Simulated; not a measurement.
H interstitial in 3C silicon carbide

Method: PBE, PAW (plane waves to 420 eV). A 2×2×2 supercell of 64 sites was used; the energies come from a 2×2×2 shifted sampling of its zone. Site at the start: void with 4C nearest. Finite-size correction: monopole term and site-potential alignment. Dielectric constants: PBE linear response of the host. Host gap at this level: 1.37 eV. Finite-size and sampling errors can reach tenths of an eV here. Levels are measured in PBE's own, too narrow, gap. Spin–orbit coupling is left out. Each state is the lowest found from its start.

Formation energies E_f are given with the Fermi level at the valence-band maximum. Chemical conditions: C-rich (Δμ(H) = -0.32 eV, bounded by CH4 molecule; only phases computed here count, gases as isolated molecules at 0 K); Si-rich (Δμ(H) = -0.22 eV, bounded by CH4 molecule; only phases computed here count, gases as isolated molecules at 0 K). Reference phases: H: H2 molecule in a box.

The name describes the start; the neighbours show where the added atom ended.

```tsv
charge	moment (μB)	largest move off a lattice site (Å)	neighbours of the added atom at the end (Å)	image correction with alignment (eV)	E_f, C-rich (eV)	E_f, Si-rich (eV)
+1	not spin-polarised	0.13	C 1.12, Si 1.89, Si 1.97, Si 2.09, C 2.16, C 2.24, C 2.36	0.22	1.37	1.27
0*	1.0	0.63	C 1.09, Si 1.71, Si 2.37, Si 2.37, Si 2.37	–	–	–
−1*	not spin-polarised	0.73	C 1.09, Si 1.80, Si 2.37, Si 2.38, Si 2.38	–	–	–
```

* At this level the carrier isn't localised at the defect: at charge 0 electrons occupy the conduction band; at charge −1 electrons occupy the conduction band. Such a state is shallow or no state of the defect, and this cell gives it no level.

The table covers one starting site, with one run per charge; other starts may end lower.
